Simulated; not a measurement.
Band offset of KF/AgCl (001) on AgCl by the potential line-up, from a (001) superlattice of 6 layers of KF and 6 of AgCl (both in the rock salt type), in-plane lattice that of AgCl; the cell holds K6F6Ag6Cl6. Offsets are the edge of AgCl less that of KF.

Values marked by level come from PBE (plane waves to 420 eV, PAW); HSE06 (plane waves to 420 eV, PAW). Geometries and values that name no level are of the first. Spin–orbit coupling is left out; PBE gaps are too small against experiment. Its k-point mesh 6×6×1, Fermi–Dirac width 0.01 eV. HSE06 ran on meshes of its own (5×5×4); its edges and gaps are taken over the mesh and over extra points off it, mostly where PBE has its edges.

```csv
quantity (eV),KF,AgCl
valence edge over the bulk's mean potential (HSE06),-3.274,0.672
conduction edge over the same (HSE06),4.347,3.100
```

In the superlattice the mean electrostatic potential energy in AgCl lies -1.026 eV against that in KF (PBE).

**Question.** Work out the offsets and the type of alignment.

**Answer.** Valence: 0.672 − (-3.274) + (-1.026) = +2.92 eV. Conduction: 3.100 − (4.347) + (-1.026) = -2.27 eV. The junction is type I (straddling).
